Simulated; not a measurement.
The reference is KNbO3 in the cubic perovskite structure (space group Pm-3m, No. 221; a = 3.996 Å).

Level of theory: r2SCAN/PAW, spin-orbit coupling left out.

Before the change:

The band gap is 1.95 eV and the shortest interatomic distance is 1.998 Å. The smallest direct gap comes out as 2.63 eV.

One thing is altered: hydrostatic tension (pressure −2 GPa).

Predict the new band gap, shortest interatomic distance and smallest direct gap.

The band gap decreases by 0.03 eV (1.95 eV → 1.92 eV); the shortest interatomic distance rises by 0.007 Å (1.998 Å → 2.005 Å); the smallest direct gap shrinks by 0.02 eV, from 2.63 eV to 2.61 eV.

Load acts through the strain it causes; cell and atoms are relaxed under it. No phonon test of stability was made. Many cubic perovskites are stable only at high temperature; tilts and polar distortions were not tested. This is not the structure that KNbO3 has at room temperature and ambient pressure.
